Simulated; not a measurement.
Input:

```yaml
crystal:
  lattice:
    - [3.93677, 0.00000, 0.00000]
    - [-1.96838, 3.40934, 0.00000]
    - [0.00000, 0.00000, 6.47466]
  atoms:
    - { symbol: Zn, position: [0.33333, 0.66667, 0.00067] }
    - { symbol: Zn, position: [0.66667, 0.33333, 0.50067] }
    - { symbol: Se, position: [0.33333, 0.66667, 0.37433] }
    - { symbol: Se, position: [0.66667, 0.33333, 0.87433] }
```

All values below come from PBEsol with spin-orbit coupling, rigid bands (plane waves, PAW). Condition of this run: hydrostatic pressure 2 GPa (the target of the relaxation). Geometry: cell and atoms relaxed with PBEsol, then loaded as said.

Task: Predict the hole conductivity mass (n e² τ/σ) at 300 K, by direction if it differs.

Result: 0.61 (x), 0.61 (y), 1.22 (z) mₑ.

Task: Predict the electron conductivity mass (n e² τ/σ) at 300 K, by direction if it differs.

Result: 0.114 (x), 0.114 (y), 0.100 (z) mₑ.

Task: And the band gap?

Result: 1.27 eV at this level; semilocal functionals usually fall short of the measured gap.

Rigid bands, one relaxation time for all states, no polarons.

ZnSe under load (space group P6_3mc) is not the form stable at room temperature and pressure; it is a metastable, high-pressure, high- or low-temperature or hypothetical form.
